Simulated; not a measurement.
NiAs-type CoSb was calculated with RPBE (plane waves, PAW).

Numerical settings: plane-wave cutoff 520 eV, 18×18×12 k mesh (along the axes of the cell as run), Fermi–Dirac smearing 0.05 eV, no spin polarisation, scalar-relativistic PAW data made under PBE.

Energies at three volumes about the minimum:

| V (Å³/atom) | E − E_lowest (meV/atom) |
|---|---|
| 16.982 | 2.78 |
| 17.329 | 0.00 |
| 17.675 | 2.54 |

Fit a parabola by hand: where is the minimum, and what is the bulk modulus?

Slopes: (0.00 − 2.78)/(17.329 − 16.982) = -8.012 and (2.54 − 0.00)/(17.675 − 17.329) = 7.341 meV/Å³. Curvature E″ = 2 × (7.341 − (-8.012))/(17.675 − 16.982) = 44.309 meV/Å⁶. From the middle of the first interval, the slope vanishes at V0 = 17.1555 − (-8.012)/44.309 = 17.336 Å³/atom. B = V0 E″ = 17.336 × 44.309 meV/Å³ × 0.1602 GPa per meV/Å³ = 123 GPa. The full Birch–Murnaghan fit to all volumes gives V0 = 17.330 Å³/atom and B0 = 123 GPa.

Shape and atoms are relaxed at each volume.

Note: the bulk modulus comes from volumes at which shape and atoms were relaxed.
